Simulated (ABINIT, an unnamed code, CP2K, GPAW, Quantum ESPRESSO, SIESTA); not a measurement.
# Code comparison for a (100) slab of CdS (cut from a parent of space group no. 186; 8 atoms in the cell)

Self-consistent single point.

```
CdS
1.0
    4.16884     0.00000     0.00000
    0.00000     6.77962     0.00000
    0.00000     0.00000    18.81380
Cd S
4 4
Direct
  0.82203   0.49123   0.43575
  0.32820   0.01404   0.37295
  0.31621   0.50352   0.63079
  0.82389   0.00230   0.56644
  0.81505   0.87140   0.43393
  0.31256   0.36929   0.37205
  0.31181   0.87431   0.62335
  0.84168   0.38191   0.56476
```

All programs got the same cell, k-point mesh and kind of occupations (in the unnamed code's words: kpoints.mp_grid.grid = 3 2 1; scf.occupations.method = fermi_dirac; scf.occupations.width = 0.1 eV); potentials, basis and cutoffs are each program's usual ones.

```csv
code,model,largest force (eV/Å),gap on the mesh (eV),cutoff
Quantum ESPRESSO,"PBE, GBRV 1.5 ultrasoft (PBE) pseudopotentials",1.194,0.945,40 Ry
ABINIT,"PBE, PAW (JTH v2.0 PBE PAW)",1.217,0.942,42 Ry
CP2K,"PBE, GPW, DZVP-MOLOPT-SR-GTH basis, GTH-PBE potentials (GTH_POTENTIALS)",1.197,0.988,grid 500 Ry
unnamed code,"PBE, PAW files",1.214,0.963,default
SIESTA,"GGA PBE, numerical atomic orbitals DZP, PseudoDojo PBE standard norm-conserving potentials (rewritten from UPF to PSML)",1.344,1.127,grid 350 Ry
GPAW,"PBE, GPAW PAW datasets PBE (gpaw-data 1.0.1)",1.238,–,600 eV
```

Size of the force on each atom (eV/Å): Sizes of forces hide their directions.

```tsv
code	Cd1	Cd2	Cd3	Cd4	S5	S6	S7	S8
Quantum ESPRESSO	0.495	0.931	1.194	0.417	0.574	0.661	0.793	1.143
ABINIT	0.493	0.949	1.217	0.408	0.572	0.635	0.776	1.145
CP2K	0.531	0.900	1.151	0.437	0.596	0.758	0.866	1.197
unnamed code	0.492	0.944	1.214	0.408	0.576	0.624	0.770	1.135
SIESTA	0.531	1.063	1.344	0.472	0.608	0.691	0.809	1.228
GPAW	0.492	0.968	1.238	0.406	0.583	0.609	0.762	1.143
```

A dash marks a value that a program does not give, or that is left out as unsure.

No gap is tabulated for GPAW: it is not read from that output, or partly filled or unconverged empty levels leave it unsure.

Gaps are read on the mesh.

The spread over the programs that give each value: largest force within 0.150 eV/Å; gap on the mesh within 0.185 eV.

The starting cell comes from a database of computed structures (which also holds hypothetical and non-ambient phases and stackings), without a prior relaxation at this level. The slab is cut from that crystal, and its faces are unrelaxed. Its atoms were displaced at random. On the unnamed code's run: Spin polarisation is off, though cut faces can carry moments; a gap of a slab can lie between surface states. In the base run, forces exceed 1 eV/Å.

**Question.** Why do the programs differ, and what cannot be compared?

**Answer.** Differences of this kind can come from the potentials, where these differ, and from what each basis and cutoff leave unconverged. The valence holds different numbers of electrons (Quantum ESPRESSO 72, ABINIT 72, CP2K 72, the unnamed code 104, SIESTA 104, GPAW 72). The zero of total energies and Fermi levels follows the potentials and each program's conventions, so they are not compared here. CP2K and SIESTA use small atom-centred bases, whose incompleteness enters pressures, forces and empty levels differently from a plane-wave cutoff. In the gap, SIESTA (by 0.183) lies more than 0.12 eV from the median of the plane-wave programs. In the force vectors, CP2K (by 0.136) and SIESTA (by 0.132) lie more than 0.08 eV/Å from the median of the plane-wave programs.

The shared mesh is coarse (it stands for a supercell whose shortest vector is 13 Å), so the values are not converged in it.

Left out of this page: FLEUR (stopped by limits of time or memory).

Keys are those of the unnamed code.
